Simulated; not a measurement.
C on monolayer 1H WS2, one in a 3x3 cell, energies for each (79.2 Å²). Energies are against an atom of graphite, without zero-point or thermal terms; each row is named by its start.

Host crystal: monolayer 1H WS2, with a band gap (PBE, scalar-relativistic without spin-orbit coupling).

All values below come from PBE (plane waves to 420 eV, PAW).

Model: 28-atom slab, 2x2x1 mesh, Fermi-Dirac 0.01 eV, dipole correction, 1 atoms held, the rest relaxed; each run with such symmetry as its start has; spin-polarised, no spin-orbit, no U, no dispersion correction.

A negative adsorption energy means that the adsorbate is more stable on the surface than in its reference. Heights count from the host atoms within 0.3 Å of the top one. Moments of ungapped slabs depend on the mesh.

```json
[
 {"starting site": "top S", "E_ads (eV)": "6.02", "height (Å)": "1.70", "nearest host atom (Å)": "S 1.71", "bonded to": "S", "change of the vacuum step (eV)": "0.69", "lateral drift (Å)": "0.0", "moment (μB)": "2.0"},
 {"starting site": "over W at depth 1.6 Å", "E_ads (eV)": "6.25", "height (Å)": "-0.06", "nearest host atom (Å)": "S 1.81", "bonded to": "3 S + W", "change of the vacuum step (eV)": "-0.09", "lateral drift (Å)": "0.0", "moment (μB)": "2.0"},
 {"starting site": "hollow S-S-S", "E_ads (eV)": "7.28", "height (Å)": "1.10", "nearest host atom (Å)": "S 2.02", "bonded to": "3 S", "change of the vacuum step (eV)": "0.11", "lateral drift (Å)": "0.0", "moment (μB)": "2.0"},
 {"starting site": "bridge S-S (span 3.2 Å)", "E_ads (eV)": "6.18", "height (Å)": "0.91", "nearest host atom (Å)": "S 1.76", "bonded to": "2 S + W", "change of the vacuum step (eV)": "0.19", "lateral drift (Å)": "0.3", "moment (μB)": "0.0"}
]
```
